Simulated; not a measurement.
Effective masses and thermopower of KNbO$_{3}$ under load (space group P4/mmm)

Consider the following.

```
KNbO3
1.0
    3.98802     0.00000     0.00000
    0.00000     3.98802     0.00000
    0.00000     0.00000     3.97649
K Nb O
1 1 3
Direct
  0.00000   0.00000   0.00000
  0.50000   0.50000   0.50000
  0.00000   0.50000   0.50000
  0.50000   0.00000   0.50000
  0.50000   0.50000   0.00000
```

Level of theory: PBEsol with spin-orbit coupling, rigid bands (plane waves, PAW). Condition of this run: uniaxial stress zz = 1 GPa (compression positive) (the target of the relaxation). How the cell was made: cell and atoms relaxed with PBEsol, then loaded as said.

```
Item                                                                                                                                                               Value
---------------------------------------------------------------------------------------------------------------------------------------  -------------------------------
band gap                                                                                                                                                         1.49 eV
electron conductivity mass (300 K, dilute)                                                                                               0.45 (x), 0.45 (y), 0.46 (z) mₑ
hole conductivity mass (300 K, dilute)                                                                                                    1.95 (x), 1.95 (y), 2.1 (z) mₑ
effective density of states N_c (300 K)                                                                                                                      2.6e19 cm⁻³
effective density of states N_v (300 K)                                                                                                                      3.8e20 cm⁻³
density-of-states mass, electrons                                                                                                                                1.02 mₑ
density-of-states mass, holes                                                                                                                                     6.2 mₑ
Seebeck coefficient, n-type 1e19 cm⁻³, 300 K                                                                                                                   -348 μV/K
best n-type power factor at 300 K for τ = 10 fs (best axis; densities from 1e16 to 1e21 cm⁻³ tried, whether or not they can be reached)       26 μW/(cm·K²) at 3e20 cm⁻³
Seebeck coefficient, p-type 1e19 cm⁻³, 300 K                                                                                                                    553 μV/K
```

Rigid bands; masses and Seebeck coefficients take one relaxation time τ for all states and one kind of carrier; polarons and phonon drag are left out.
